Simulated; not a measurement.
# A computed series for ZrO2: alloy series

Start from ZrO2 (space group P4_2/nmc, No. 137; a = 3.5844 Å, c = 5.1771 Å).

The other end (x = 1) is HfO₂ (space group P4_2/nmc, No. 137): 10.96 Å³/atom, gap 4.57 eV; this end may not be an ambient phase.

Hf replaces a fraction x of Zr; each row is one arrangement (x, atoms in the cell, starting space group or random), fully relaxed.

The values are results of an electronic-structure code, PBEsol, PAW, cutoff 420 eV, no spin-orbit coupling, not measurements.

Notes on the quantities. gap character: in this cell's own zone, which can be folded.

```tsv
variant	gap character	volume per atom	band gap
base	–	11.09 Å³	4.00 eV
x(Hf) = 0.25, 12 atoms, Amm2	indirect, k = (0.222, 0.167, -0.167) in the run's primitive reciprocal basis → Γ	11.05 Å³	4.10 eV
x(Hf) = 0.25, 12 atoms, I-42m	indirect, S₀–Γ (33 % along) → Γ	11.05 Å³	4.11 eV
x(Hf) = 0.25, 12 atoms, Pmm2	indirect, k = (0.222, 0.400, 0) in the run's primitive reciprocal basis → Γ	11.05 Å³	4.11 eV
x(Hf) = 0.5, 12 atoms, P2_1/m (arrangement B)	indirect, C₂ → Γ	11.02 Å³	4.24 eV
x(Hf) = 0.5, 12 atoms, Pmmn	direct at Γ	11.02 Å³	4.17 eV
x(Hf) = 0.5, 12 atoms, P2_1/m (arrangement A)	indirect, A → Γ	11.02 Å³	4.21 eV
x(Hf) = 0.75, 12 atoms, P-42m	indirect, Z → Γ	10.99 Å³	4.37 eV
x(Hf) = 0.75, 12 atoms, I-42m	direct at Γ	10.99 Å³	4.39 eV
x(Hf) = 0.75, 12 atoms, Pmm2	indirect, U → Γ	10.99 Å³	4.38 eV
```

Each cell is one ordered arrangement of few atoms, which overstates ordering effects compared with a random alloy. With Hf present, leaving out spin-orbit coupling can change the band edges. Stability against distortions was not tested. This is not the structure that ZrO2 has at room temperature and ambient pressure. This is not the structure that HfO2 has at room temperature and ambient pressure. Labels are those of the standard path for the cell's own space group.
